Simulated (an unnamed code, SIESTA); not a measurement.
An unnamed-code input for a self-consistent single point of MgF2 (Pnnm, 6 atoms in the cell) (DFT, LDA (PW92), plane waves, PAW files made with PBE):

Unnamed-code input:
```yaml
# MgF2
crystal:
  lattice:
    - [4.48784000, 0.00000000, 0.00000000]
    - [0.00000000, 4.57575100, 0.00000000]
    - [0.00000000, 0.00000000, 2.98836000]
  atoms:
    - { symbol: Mg, position: [0.50000000, 0.50000000, 0.50000000] }
    - { symbol: Mg, position: [0.00000000, 0.00000000, 0.00000000] }
    - { symbol: F, position: [0.78583000, 0.17982000, 0.50000000] }
    - { symbol: F, position: [0.21417000, 0.82018000, 0.50000000] }
    - { symbol: F, position: [0.28583000, 0.32018000, 0.00000000] }
    - { symbol: F, position: [0.71417000, 0.67982000, 0.00000000] }
kpoints:
  mp_grid: { grid: [6, 6, 9] }
hamiltonian:
  xc: lda
  pseudopotentials: { paw: { folder: ./paw }, kind: paw }
scf:
  occupations: { method: fixed }
output:
  forces: true
  eigenvalues: true
  stress: true
```

### Question
Translate this input to SIESTA.

### Answer
One input that does it (others would too):

```
# files in the folder: Mg.psml F.psml (PseudoDojo LDA standard)
SystemName  MgF2
SystemLabel siesta

NumberOfAtoms                6
NumberOfSpecies              2
%block ChemicalSpeciesLabel
  1 12 Mg
  2 9 F
%endblock ChemicalSpeciesLabel
LatticeConstant              1.0 Bohr
%block LatticeVectors
     8.480788491    0.000000000    0.000000000
     0.000000000    8.646916204    0.000000000
     0.000000000    0.000000000    5.647181962
%endblock LatticeVectors
AtomicCoordinatesFormat      ScaledCartesian
%block AtomicCoordinatesAndAtomicSpecies
     4.240394246    4.323458102    2.823590981  1
     0.000000000    0.000000000    0.000000000  1
     6.664458020    1.554888472    2.823590981  2
     1.816330471    7.092027733    2.823590981  2
     2.424063774    2.768569630    0.000000000  2
     6.056724717    5.878346574    0.000000000  2
%endblock AtomicCoordinatesAndAtomicSpecies

XC.functional                LDA
XC.authors                   PW92
PAO.BasisSize                DZP
PAO.EnergyShift              0.01 Ry
MeshCutoff                   300 Ry
%block kgrid.MonkhorstPack
    6   0   0  0.0
    0   6   0  0.0
    0   0   9  0.0
%endblock kgrid.MonkhorstPack
OccupationFunction           FD
ElectronicTemperature        10 K

MaxSCFIterations             150
SCF.Mixer.Method             Broyden
SCF.Mixer.Weight             0.25
SCF.Mixer.History            6
SCF.DM.Tolerance             1.0E-04
Diag.ParallelOverK           true
WriteForces                  true
Charge.Mulliken              end
```

Basis, cutoffs, solver keys and any potentials are the target program's own. This input uses DFT, LDA PW92, numerical atomic orbitals DZP, PseudoDojo LDA standard norm-conserving potentials (rewritten from UPF to PSML). LDA parametrisations can differ slightly between programs.

The starting cell comes from a database of computed structures (which also holds hypothetical and non-ambient phases and stackings), without a prior relaxation at this level. Its lattice was rescaled by a random factor within 2.5 % of one. For this run, on top of that: lattice scaled by 0.98.
